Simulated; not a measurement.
The starting structures come from a database of crystals and need not be the phases stable at ambient conditions.

 Where the default PAW files enter, the runs use the earlier of the program's two default sets.

## Evanescent states of GaS (R-3m, not sure to be the ambient phase, 4 atoms a cell, 21.6 Å³ an atom) along the normal of (100)

Level of theory: PBEsol (plane waves, PAW).

The gap is the functional's own. No spin-orbit coupling. Mid-gap values are interpolated on the energy grid.

Energies count from the valence-band top; κ is the least over a 8×2 mesh across the current.

```
E (eV)     κ (1/Å)  where
------  ----------  -----
0.04         0.164  off Γ
0.12         0.171  off Γ
0.20         0.170  off Γ
0.28         0.168  off Γ
0.36    (withheld)  off Γ
0.44    (withheld)  off Γ
0.52    (withheld)  off Γ
0.60    (withheld)  off Γ
0.68    (withheld)  off Γ
0.76    (withheld)  off Γ
0.84    (withheld)  off Γ
0.92    (withheld)  off Γ
1.00    (withheld)  off Γ
1.08         0.108  off Γ
1.16         0.095  off Γ
1.24         0.076  off Γ
1.32         0.050  off Γ
```

Problem. Some entries are withheld; supply them.

Solution. 
- 0.36, κ (1/Å): 0.166
- 0.44, κ (1/Å): 0.163
- 0.52, κ (1/Å): 0.159
- 0.60, κ (1/Å): 0.155
- 0.68, κ (1/Å): 0.150
- 0.76, κ (1/Å): 0.144
- 0.84, κ (1/Å): 0.137
- 0.92, κ (1/Å): 0.129
- 1.00, κ (1/Å): 0.120
